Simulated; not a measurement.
**A computed series for CdS: response to strain**

Start from CdS in the wurtzite structure (space group P6_3mc, No. 186; a = 4.1244 Å, c = 6.7082 Å).

Strains are applied to the cell and any free atomic positions relax.

Computed with DFT with PBEsol, PAW potentials and a 420 eV plane-wave cutoff, without spin-orbit coupling.

Notes on the quantities. pressure: mean of the normal stresses, compression positive.

```csv
isotropic strain (%),pressure (GPa)
0,0.0
0.6,-1.1
1.2,-2.0
1.8,-2.9
2.4,?
3,-4.4
```

Problem. Fit P = P₀ − Bδ + Cδ² with δ = (1 + ε)³ − 1 to the rows shown and predict the withheld row.

Solution. Least squares on the printed values gives P₀ = 0.0 GPa, B = 60.2 GPa (at held cell shape), C = 139 GPa (largest residual 0.0 GPa); this predicts -3.7 GPa, and the run gives -3.7 GPa, in agreement.

No phonon test of stability was made.
